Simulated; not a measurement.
**Energy of HfN (space group No. 191) less that of rock-salt HfN, by level of theory**

The No. 191 phase is a hypothetical CoSn-type structure, with Hf on the Co sites and N on the Sn sites. No measured value is used here.

```csv
level (code),value (meV/atom)
PBE,1255
PBEsol,1316
PBE-D3(BJ),1318
```

Density-functional levels without +SOC have no spin–orbit coupling. Each level is taken at its own relaxed cell. The program's density-functional and Hartree–Fock values are scalar-relativistic unless marked +SOC, with PAW data made under PBE.

The program is a first-principles code.
